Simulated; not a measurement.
Consider a (001) superlattice of 4 unit cells of SrZrO3 and 4 of LaScO3 (both in the cubic perovskite type), in-plane lattice that of SrZrO3; the cell holds Sr4O24Zr4La4Sc4 (SrZrO3 and LaScO3 held in this type, which need not be the stable form; untilted, as the cell's symmetry holds it, where a distortion can lie lower; ending in P4mm with a mean c/a of 1.01, so no longer cubic).

These are PBE (plane waves to 420 eV, PAW) values and carry that method's errors. Spin–orbit coupling is left out. Its k-point mesh 9×9×1, Fermi–Dirac width 0.05 eV.

### Question
Predict its period.

### Answer
* **period**: 33.76 Å
* **in-plane lattice vector**: 4.172 Å
* **strain of bulk LaScO3 held on this lattice, in plane and along the normal**: +2.49 %, then -1.10 %
* **band offsets**: not given, since the middle of a layer isn't like its bulk (the averaged potential bends, or planes rumple or pair)
